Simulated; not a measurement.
**Band edges of diamond-structure Si (Fd-3m) under uniaxial stress along [110]**

Cell and atoms are relaxed with r2SCAN to each stress (compression positive); bands and masses by r2SCAN with spin-orbit coupling, rigid bands (plane waves, PAW). Strains are changes of length against the unloaded cell.

```cif
data_Si8
_chemical_formula_sum 'Si8'
_space_group_name_H-M_alt 'Fd-3m :1'
_space_group_IT_number 227
_space_group_name_Hall 'F 4d 2 3 -1d'
_cell_length_a 5.44423
_cell_length_b 5.44423
_cell_length_c 5.44423
_cell_angle_alpha 90.000
_cell_angle_beta 90.000
_cell_angle_gamma 90.000
loop_
_atom_site_label
_atom_site_type_symbol
_atom_site_symmetry_multiplicity
_atom_site_Wyckoff_symbol
_atom_site_fract_x
_atom_site_fract_y
_atom_site_fract_z
_atom_site_occupancy
Si1 Si 8 b 0.50000 0.50000 0.50000 1
```
(The calculation used a cell of 2 atoms; values per cell refer to that cell.)

```
stress (GPa)  strain [110] (%)  strain [1−10] (%)  strain [00−1] (%)  gap (eV)  mean mₑ*
------------  ----------------  -----------------  -----------------  --------  --------
-2.00                     1.19              -0.07              -0.41     0.655      0.29
-1.00                     0.59              -0.03              -0.20     0.709      0.28
0                            0                  0                  0     0.756      0.28
1.00                     -0.57               0.04               0.20     0.705      0.28
2.00                     -1.13               0.07               0.39     0.645      0.28
```

[110] is the direction of the load. Masses are conductivity masses at 300 K in electron masses, harmonic means over x, y and z.

### Question
From the two loads next to zero, find the Young modulus and the ratio of transverse to axial strain, taking [1−10].

### Answer
Between -1.00 and 1.00 GPa the strain along [110] changes by -1.16 % and that along [1−10] by 0.07 %. The modulus is 2.00/0.0116 = 172 GPa and the ratio of the strains 0.06 (r2SCAN, atoms relaxed).

### Question
How fast does the gap move on either side of zero load?

### Answer
Under tension, (0.709 − 0.756) eV over -1.00 GPa = 47 meV/GPa, or about -8.0 eV per unit strain; under compression, (0.705 − 0.756) eV over 1.00 GPa = -51 meV/GPa, or about 8.9 eV per unit strain. The two slopes part by 98 meV/GPa; gaps are resolved to about 0.01 eV, which allows 20 meV/GPa, so they differ, even in sign: the gap has a turning point near zero load.

Masses are those of dilute carriers in rigid bands with one relaxation time, without polarons. Third decimals of gaps are kept for the arithmetic. Every relaxation keeps the diamond-structure phase (space group Imma under this load), so a transition, a distortion that breaks the symmetry or fracture can't show.
